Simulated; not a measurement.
GaN, response to strain

The parent structure is GaN in the zinc blende structure (space group F-43m, No. 216).

```
GaN
1.0
    0.00000     2.27425     2.27425
    2.27425     0.00000     2.27425
    2.27425     2.27425     0.00000
Ga N
1 1
Direct
  0.00000   0.00000   0.00000
  0.25000   0.25000   0.25000
```

Cartesian axes are those of the cell as printed.

Strains are applied to the cell and any free atomic positions relax; under biaxial strain the out-of-plane vector relaxes too.

The values are results of an electronic-structure code, PBE, PAW, cutoff 420 eV, scalar-relativistic without spin-orbit coupling, not measurements.

Notes on the quantities. pressure: mean of the normal stresses, compression positive.

```tsv
variant	pressure	ratio −ε⊥/ε∥	band gap
base	0.00 GPa	–	1.54 eV
biaxial strain −2.50 %, plane normal [001], relaxed out of plane	4.54 GPa	1.00	1.61 eV
biaxial strain −2.00 %, plane normal [001], relaxed out of plane	3.57 GPa	1.01	1.60 eV
biaxial strain −1.50 %, plane normal [001], relaxed out of plane	2.63 GPa	1.02	1.59 eV
biaxial strain −0.50 %, plane normal [001], relaxed out of plane	0.85 GPa	–	1.56 eV
biaxial strain +0.50 %, plane normal [001], relaxed out of plane	-0.81 GPa	–	1.48 eV
biaxial strain +1.00 %, plane normal [001], relaxed out of plane	-1.60 GPa	1.05	1.42 eV
biaxial strain +2.00 %, plane normal [001], relaxed out of plane	-3.10 GPa	1.06	1.30 eV
biaxial strain +2.50 %, plane normal [001], relaxed out of plane	-3.81 GPa	1.07	1.25 eV
biaxial strain +3.00 %, plane normal [001], relaxed out of plane	-4.50 GPa	1.07	1.19 eV
```

Stability against distortions was not tested. This is not the structure that GaN has at room temperature and ambient pressure.
